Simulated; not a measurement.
Carrier properties of CdSe under load (space group R3m)

```
CdSe
1.0
    0.08620     3.09704     3.09704
    3.09704     0.08620     3.09704
    3.09704     3.09704     0.08620
Cd Se
1 1
Direct
  0.99726   0.99726   0.99726
  0.75274   0.75274   0.75274
```

Method: PBEsol with spin-orbit coupling, rigid bands (plane waves, PAW). Condition of this run: uniaxial stress along [111] of -2 GPa (compression positive) (the target of the relaxation). How the cell was made: cell and atoms relaxed with PBEsol, then loaded as said.

```json
{
  "band_gap": "0.26 eV",
  "hole conductivity mass (300 K, dilute)": "0.49 mₑ",
  "effective density of states N_v (300 K)": "8.4e18 cm⁻³",
  "density_of_states_mass_holes": "0.48 mₑ",
  "Seebeck coefficient, p-type 1e19 cm⁻³, 300 K": "241 μV/K"
}
```

Rigid bands; masses and Seebeck coefficients take one relaxation time τ for all states and one kind of carrier; polarons and phonon drag are left out.
